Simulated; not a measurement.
DFT, PBE, plane waves, the program's default PAW files: Ru(0001) slab of 4 layers, 3x3, atoms displaced (Ru36), unrelaxed, 36 atoms. Basis and mesh were picked for this test and aren't claimed converged.

```yaml
cell: 8.12, 8.12, 20.42 Å; 90, 90, 60°
distance_to_the_nearest_atom: 2.57 to 2.67 Å
task: single point
k mesh: 4×4×1
hamiltonian.xc: pbe
kind_of_files: paw
scf.occupations.method: fermi_dirac
scf.occupations.width: 0.1 eV
output.forces: true
memory maximum (--max-ram): 200GiB
accuracy: medium (default)
basis.precision: auto (default)
basis.xc_grid: 2 (default)
scf.eigensolver.kind: auto (default)
scf.convergence.dr2_threshold: 1e-07 (default)
scf.lower_state_search: light (default)
k-points after symmetry: 10
bands_at_the_start: 346
electrons: 576
plane waves at Γ: 22791
cutoff (eV): 420
FFT grid: 60×60×144
symmetry_operations: 1
```

Hardware: AMD EPYC (Zen 5), 96 cores on 1 socket, no SMT, 12 L3 cache groups; 94 cores' worth of CPU time may be used.

Times are wall-clock medians of two to five runs, from launch to exit, with nothing else on the machine. Unless noted, each process is bound to its own block of adjacent cores. Build: release build for x86-64 with AVX-512, one process with threads. Other compilers and libraries give other times. Scratch files lie in a memory file system.

First run (32 threads, scf.mixing.algorithm = auto (default), scf.mixing.preconditioner = auto (default)):

```
── phase timings ───────────────────────
phase                  total
diag                  7.363s
density               0.317s
mixing                0.268s
complement_search     0.232s
forces                0.231s
potential             0.081s
energy_assemble       0.006s
xc_out                0.005s
fermi                 0.002s
energy                0.002s
paw_out               0.002s
hubbard               0.000s
work_function         0.000s
efg                   0.000s
charged_cell          0.000s
Σ                     8.509s
```

Second run:

```
── phase timings ───────────────────────
phase                  total
diag                 21.417s
density               1.282s
potential             0.384s
forces                0.233s
complement_search     0.232s
mixing                0.104s
fermi                 0.007s
energy_assemble       0.006s
energy                0.006s
xc_out                0.005s
paw_out               0.002s
hubbard               0.000s
work_function         0.000s
efg                   0.000s
charged_cell          0.000s
Σ                    23.680s
```

Question: Which of these changes turns the first timing block into the second?
A. scf.mixing.algorithm = broyden
B. scf.mixing.algorithm = broyden, scf.mixing.preconditioner = none
C. scf.mixing.preconditioner = ldos
D. scf.mixing.algorithm = msr1

Answer: B, scf.mixing.algorithm = broyden, scf.mixing.preconditioner = none. The largest move is in band solves (diag): 7.4 s to 21 s. The band solves carry the change: the iterations make 62479 against 158621 applications of H to a band, at 0.12 against 0.14 ms of diag time each. As resolved by the program: mixer MSR1 against Broyden, preconditioner LDOS against none. The other changes gave 9.0 s (scf.mixing.algorithm = msr1), 8.9 s (scf.mixing.preconditioner = ldos), 9.2 s (scf.mixing.algorithm = broyden), against 24 s here and 8.9 s at first.

Keys are those of the program.
